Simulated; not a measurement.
The reference is LiNbO$_{3}$ (space group R3c, No. 161).

```xyz
10
Lattice="2.5673 1.4822 4.6080 -2.5673 1.4822 4.6080 0.0000 -2.9645 4.6080" Properties=species:S:1:pos:R:3 pbc="T T T"
Li     0.0000     0.0000     3.8815
Li     0.0000     0.0000    10.7936
Nb     0.0000     0.0000    13.8019
Nb     0.0000     0.0000     6.8898
O     -0.6435    -1.4348     5.4740
O      1.5643     0.1601     5.4740
O     -0.9208     1.2747     5.4740
O     -1.6465    -0.2076     7.7780
O      0.6435     1.5297     7.7780
O      1.0030    -1.3222     7.7780
```

Cartesian axes are those of the cell as printed.

The values are results of PBEsol, without spin-orbit coupling, not measurements.

One thing is altered: an isotropic linear strain of +0.75 %, atoms relaxed at fixed cell.

Question: Predict the stress tensor and what it implies for the stiffness.

Answer: Stress of the strained cell less that of the base (GPa, compression positive):
```
  -2.29    0.00    0.00
   0.00   -2.29    0.00
   0.00    0.00   -2.63
```

Then B = −ΔP/(ΔV/V₀) with ΔV/V₀ = 0.0227 gives secant stiffness values (nonlinear terms included at this strain): B (at held cell shape, above the free-shape value) ≈ 106 GPa.

No phonon test of stability was made.
